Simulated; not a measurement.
Start of a relaxation of hcp Mg (0 0 1) on zinc-blende GaP (0 0 1) (film strained to the substrate, started from cuts of the bulks and a machine-learned relaxation; slabs Ga15P18 and Mg20, which can lie off the formulas), prepared with a machine-learned potential:

```xyz
53
Lattice="8.7078 0.0000 0.0123 1.7416 5.2247 -0.0055 0.7651 -2.2153 25.1857" Properties=species:S:1:pos:R:3 pbc="T T T"
Ga     7.0146     3.3316     5.0005
Ga     3.5401     1.5883     4.9782
Ga     8.7718    -0.1557     5.0051
Ga     9.6129     2.4811     2.2560
Ga     6.1902     0.6860     2.2657
Ga     4.4137     4.1953     2.2300
Ga     6.9985     3.3345    10.4745
Ga     3.5070     1.5989    10.4704
Ga     8.7241    -0.1748    10.4944
Ga     9.6162     2.4569     7.7411
Ga     6.1399     0.7190     7.7438
Ga     4.4009     4.2042     7.7313
Ga     9.5867     2.3388    13.2251
Ga     5.9848     0.7160    13.1184
Ga     2.6079    -0.9676    13.2887
P      7.9005     1.5912     3.6249
P      4.4195    -0.1669     3.6177
P      2.6647     3.3357     3.6092
P      5.2219     2.3749     0.8957
P      1.8271     0.7559     0.8878
P      8.7992     4.2116     0.7529
P      7.8765     1.5823     9.1287
P      4.3937    -0.1453     9.1195
P      2.6456     3.3342     9.0988
P      5.2717     2.4573     6.3625
P      1.7999     0.7227     6.3577
P      8.7606     4.2042     6.3651
P      7.7470     1.5691    14.5928
P      4.4316    -0.1984    14.7419
P      2.6539     3.1601    14.6613
P      5.2147     2.5314    11.8546
P      1.7760     0.6773    11.8400
P      6.9985    -1.0676    11.8994
Mg     8.5472     1.6374    16.9451
Mg     2.9282     1.0581    16.3025
Mg     7.0852    -0.9518    15.2052
Mg     2.6575     3.9661    17.0415
Mg     5.5384     2.6103    15.4232
Mg     6.6181     1.3944    19.2358
Mg     1.1751     0.4451    19.3792
Mg     4.1552    -0.7840    18.9258
Mg     9.1350     3.5599    19.1666
Mg     3.6442     2.3097    19.2774
Mg     8.4450     1.6089    21.7847
Mg     3.0131     0.5111    21.7275
Mg     5.9478    -0.4852    21.5703
Mg     9.2090    -1.6041    21.6628
Mg     5.3621     2.6210    21.9171
Mg     7.2825     1.7182    24.7213
Mg     9.9271     0.0729    24.1605
Mg     4.2907    -0.6224    24.4031
Mg     7.3547    -1.2918    24.0969
Mg     3.0783     2.3036    24.5302
```

Level of theory: PBE (plane waves to 420 eV, PAW). Spin–orbit coupling is left out; the runs are not spin-polarised. Its k-point mesh 3×5×1, Fermi–Dirac width 0.05 eV.

Held fixed: cell quantities a, b, gamma; free forces relaxed under 0.04 eV/Å.

Q: What does it relax into, and how much energy is released?

A: The energy falls by 1.044 eV, and the end has space group P1.

```xyz
53
Lattice="8.7026 -0.0019 0.2993 1.7390 5.2237 0.1386 1.5958 -1.7981 24.8720" Properties=species:S:1:pos:R:3 pbc="T T T"
Ga     7.0727     3.3557     5.1925
Ga     3.5953     1.6177     5.0265
Ga     8.8247    -0.1262     5.1989
Ga     9.7828     2.5161     2.5034
Ga     6.3215     0.7807     2.3857
Ga     4.5620     4.2732     2.3430
Ga     6.8796     3.2699    10.7035
Ga     3.4040     1.5275    10.5368
Ga     8.6197    -0.2068    10.6884
Ga     9.5902     2.4443     8.0137
Ga     6.1073     0.7004     7.8678
Ga     4.3700     4.1832     7.8615
Ga     9.4121     2.3532    13.5021
Ga     5.9175     0.6180    13.3852
Ga     2.4395    -1.1122    13.2274
P      8.0050     1.6401     3.8234
P      4.5215    -0.1144     3.6665
P      2.7685     3.3909     3.6510
P      5.4272     2.4850     0.9756
P      2.0607     0.8477     0.7956
P      8.9565     4.3009     1.0121
P      7.7981     1.5574     9.3150
P      4.3249    -0.1941     9.1728
P      2.5803     3.2949     9.1626
P      5.2849     2.4629     6.4872
P      1.8148     0.7264     6.3446
P      8.7715     4.2075     6.6346
P      7.6008     1.5489    14.8324
P      4.1487    -0.3353    14.7134
P      2.3709     3.2117    14.7860
P      5.0805     2.3748    11.9984
P      1.6160     0.6358    11.8361
P      6.8460    -1.0964    12.0008
Mg     9.5305     1.9017    16.7588
Mg     3.8916     1.5708    16.2875
Mg     7.6547    -0.4225    16.3088
Mg     3.8238     4.4492    16.5722
Mg     6.6328     3.1332    16.5219
Mg     7.8574     1.9960    19.2090
Mg     2.3634     0.9121    18.9445
Mg     5.4820    -0.1419    18.8220
Mg    10.3649     4.0427    19.2137
Mg     4.8131     2.9359    19.0114
Mg     9.6719     2.1986    21.7099
Mg     4.1769     1.1878    21.4919
Mg     7.1679     0.1189    21.4763
Mg    10.3859    -0.9389    21.6291
Mg     6.5324     3.2601    21.7709
Mg     8.3188     2.2214    24.4233
Mg    11.0562     0.6084    24.1530
Mg     5.3923    -0.0174    24.0715
Mg     8.4494    -0.7765    24.0173
Mg     4.1163     2.8794    24.1888
```
